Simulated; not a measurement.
A thermal frame of NiSi2 (fluorite type), cell Si64Ni32, started from the crystal [in the run: it stayed crystalline; mean temperature 1184 K (target 1170 K); density 4.46 g/cm³, volume +8 % from the start crystal's], from MD with PBE at 1170 K. Method: r2SCAN (plane waves, PAW).

| Quantity | Result |
|---|---|
| plane-wave cutoff | 500 eV |
| k-points | one point, (1/4, 1/4, 1/4) |
| Fermi-Dirac width | 0.101 eV |
| spin | not polarised; no spin-orbit coupling |

A check of the k-sampling: on the last frame of the same run a denser mesh moved the PBE forces by 0.045 eV/Å rms, the static pressure by -0.38 GPa and the free energy by -4 meV/atom.

```xyz
96
Lattice="11.1020 0.0000 0.0000 0.0000 11.1020 0.0000 0.0000 0.0000 11.1020" Properties=species:S:1:pos:R:3:forces:R:3 pbc="T T T"
Si    0.9444    3.7383    4.2014   0.220   0.750   0.093
Si    1.1585    0.9760    4.0241  -0.989   0.707   0.897
Si    1.1114    1.0508    1.4742   0.229   0.589  -0.314
Si    0.8735    4.0994    1.3607   1.250  -1.091   1.036
Si    4.0672    3.8746    1.9521  -0.647   0.084  -1.960
Si    3.9677    1.1460    1.6691  -1.313  -0.575  -1.427
Si    3.6224    0.7491    4.5517   0.660   2.021  -0.269
Si    3.7279    3.6039    4.3992   0.513   0.411  -0.461
Ni   -0.2275   -0.2746   -0.0701   0.104   0.651   1.682
Ni   -0.4341    2.4881    2.5758   0.352   0.291   1.209
Ni    2.5518   -0.4737    2.8952  -0.147   0.508   0.293
Ni    2.4378    2.6198    0.2598   0.067   0.167   0.083
Si    0.9912    3.8534    9.8721   1.050   0.330   0.031
Si    1.0094    0.9354    9.7565   1.184   2.127  -0.548
Si    1.0176    1.0636    6.9653   1.901   1.419   2.045
Si    1.1316    4.0762    7.0122   0.449  -0.657   0.742
Si    3.9354    3.9191    7.0081  -1.452  -0.969   1.708
Si    3.9130    1.1987    7.2233  -0.421   0.182   0.183
Si    3.8464    1.4330    9.9536  -0.525  -0.396  -0.317
Si    3.9685    4.0794    9.8927  -0.317  -0.661   1.122
Ni   -0.3302    0.0383    5.7692  -0.628  -1.610  -2.027
Ni   -0.1019    2.5227    8.3604  -0.633   0.496   0.856
Ni    2.5676   -0.2656    8.5879   0.082  -0.013  -0.567
Ni    2.2370    2.4503    5.6775   0.943  -0.253  -0.195
Si    1.1145    9.3788    4.5410  -0.553   0.588  -1.982
Si    1.2361    6.6003    4.3965  -0.591   0.300  -0.253
Si    1.3005    6.7198    1.4769  -0.364  -0.558   0.709
Si    1.0572    9.5743    1.4788   0.181  -1.124  -0.033
Si    4.1546    9.5402    1.6470  -1.751  -0.401  -0.621
Si    4.0483    6.6895    2.0098  -1.208  -1.342  -2.870
Si    3.8117    6.8130    4.5145  -0.018  -0.800  -0.271
Si    4.0543    9.4711    4.4909  -0.486  -0.462   0.029
Ni   -0.3121    5.3986    0.0430  -0.362   0.990  -0.349
Ni   -0.1646    7.9105    2.9107   0.687   1.004   0.616
Ni    2.4941    5.2146    2.9803  -0.122  -0.069   0.416
Ni    2.7379    7.9506    0.2708  -0.363   0.302   0.229
Si    1.1418    9.4279    9.7982   1.192   0.935   1.296
Si    1.2751    6.8781    9.8740  -0.106  -1.027   0.112
Si    1.0734    6.8062    7.1600   0.818  -0.743   0.231
Si    1.1129    9.6739    6.9904   0.179  -0.202   1.238
Si    4.0805    9.3521    7.3284  -0.432   0.443  -0.167
Si    4.0282    6.6712    6.9920  -0.289   0.034   1.035
Si    3.9999    6.5404    9.9044   0.301   0.905   1.334
Si    3.6891    9.4418   10.0527   1.540   0.264  -0.751
Ni   -0.2571    5.4045    5.8469   0.834   1.196  -1.764
Ni   -0.0735    8.2394    8.5285  -1.518  -0.357  -0.618
Ni    2.6405    5.4172    8.6274  -1.381  -0.697  -1.678
Ni    2.3669    8.1519    5.8584   1.480  -0.247   0.077
Si    6.5449    3.5336    4.3129  -0.345   3.532  -0.174
Si    6.7779    1.3038    4.5696   0.417  -2.026  -1.081
Si    6.7160    0.9187    1.4967   0.366   1.156  -0.694
Si    6.6559    3.7350    1.5309   0.205   0.353   0.446
Si    9.2179    4.0041    1.5762   0.792  -0.361  -0.337
Si    9.3557    1.0913    1.3170   0.102   0.000   0.152
Si    9.5555    1.5417    4.5270  -0.334  -1.710  -1.409
Si    9.3502    3.9431    4.2727   0.965   1.152  -0.037
Ni    5.1725   -0.0465   -0.1417  -0.045  -0.914   1.436
Ni    5.4425    2.2658    2.7668   0.295   0.245   1.815
Ni    8.2945   -0.2601    3.0093  -0.647   0.913  -0.468
Ni    7.9824    2.6063    0.0053   0.328  -0.930   0.140
Si    6.7752    4.1153    9.8911  -0.390  -0.470  -0.208
Si    6.5971    1.0623    9.6211  -0.278   0.923   1.158
Si    6.9542    1.3244    7.0438  -1.305  -0.137   1.129
Si    6.7410    3.9788    7.3485  -0.394   0.243  -1.396
Si    9.5548    4.3460    7.0982  -1.030  -2.302   1.026
Si    9.5220    1.4702    7.0689  -0.256  -0.670  -0.259
Si    9.3554    1.2151    9.5558   1.461   1.302   2.501
Si    9.4489    3.9319   10.0205   0.046   0.119  -1.512
Ni    5.3745   -0.0609    5.8551  -0.253  -0.195   0.167
Ni    5.2428    2.7337    8.6440   0.674  -0.465  -1.121
Ni    8.1073   -0.0704    8.4947  -0.250  -2.079  -1.964
Ni    8.1562    2.8200    5.7932  -0.347  -0.226   0.756
Si    6.8769    9.8307    4.5768  -0.110  -0.911  -1.526
Si    6.5976    6.6406    4.1999   0.346   0.180   1.215
Si    6.9257    6.6008    1.5901  -0.942   1.558  -0.534
Si    6.4918    9.6633    1.8071   1.744  -1.375  -0.627
Si    9.5220    9.5367    1.3182  -0.075  -0.116   1.589
Si    9.6960    6.6335    1.6527  -1.545   0.237  -0.271
Si    9.4898    6.7581    4.5039  -0.113   0.131  -1.014
Si    9.6274    9.5797    4.2572   0.031  -0.807   0.146
Ni    5.5775    5.3081    0.3242  -1.361   0.111  -0.206
Ni    5.1963    8.0199    3.0995   1.624   1.667   1.098
Ni    7.9303    5.3516    3.0230   1.620  -1.649   0.115
Ni    7.9063    8.3536    0.2087   0.488  -0.521   0.197
Si    6.3942    9.3975    9.9273   1.177   1.004   0.071
Si    6.8461    6.7257    9.9893  -0.318  -0.162   0.340
Si    6.7552    6.8127    6.7715  -0.295  -0.573   0.918
Si    6.7583    9.5392    7.0061   0.066  -0.181   1.577
Si    9.6214    9.6449    7.0743  -0.839   0.018   0.385
Si    9.5175    7.0172    7.3036  -0.333  -0.755  -1.351
Si    9.4223    6.8243    9.8455   0.084   0.500   0.557
Si    9.5233    9.6601    9.8638  -1.697  -1.356  -1.164
Ni    5.0970    4.9867    5.6309   1.458   1.519  -0.837
Ni    5.3692    7.8613    8.7656  -0.484   0.413  -2.303
Ni    8.0960    5.4758    8.3790   0.113   0.423   0.911
Ni    8.2193    8.3052    5.6575  -0.018  -0.254   0.798
```

```json
{
 "free energy on this k-sampling (the code's own zero, frozen cores included)": "-227962.9 eV",
 "static pressure (no kinetic part)": "-5.96 GPa",
 "rms_force_component": "0.953 eV/Å",
 "largest_force": "3.55 eV/Å on atom 49"
}
```
